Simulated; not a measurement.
**Defect calculation: Ta on the Si site (Ta_Si) in 4H silicon carbide**

The numbers are results of PBE, PAW (plane waves to 420 eV), not measurements. Cell: 96 sites, 3×2×1; final energies on a 2×2×2 shifted mesh. Site at the start: the Si(h) site. Energies of charged states are corrected for periodic images (point charge plus alignment at distant sites). Dielectric constants: PBE linear response of the host. Host gap at this level: 2.23 eV. A cell of this size leaves errors of a few tenths of an eV. Levels are measured in PBE's own, too narrow, gap. Spin–orbit coupling is left out, which matters for these heavy elements. Each state is the lowest found from its start.

Formation energies E_f are given with the Fermi level at the valence-band maximum. Chemical conditions: C-rich (Δμ(Si) = -0.41 eV, Δμ(Ta) = -1.19 eV, bounded by rock-salt TaC; only phases computed here count, gases as isolated molecules at 0 K); Si-rich (Δμ(Si) = 0.00 eV, Δμ(Ta) = -1.43 eV, bounded by TaSi2 (P6_422); only phases computed here count, gases as isolated molecules at 0 K). Reference phases: Si: silicon, Ta: bcc Ta.

| charge | moment (μB) | largest move off a lattice site (Å) | image correction with alignment (eV) | E_f, C-rich (eV) | E_f, Si-rich (eV) |
|---|---|---|---|---|---|
| +1 | not spin-polarised | 0.14 | 0.39 | 2.30 | 2.95 |
| 0 | 1.0 | 0.18 | 0.00 | 4.22 | 4.87 |
| −1* | not spin-polarised | 0.22 | – | – | – |

* At this level the carrier isn't localised at the defect: at charge −1 electrons occupy the conduction band. Such a state is shallow or no state of the defect, and this cell gives it no level.

Not the lowest form: the same atoms on another site or from another start ended lower, by 0.10 eV at charge +1. The levels below are those of this configuration alone.

Transition levels above the valence-band maximum: ε(+1/0) = 1.92 eV.

Flagged in the runs: a host whose relaxation on this sampling wasn't shown to rest.
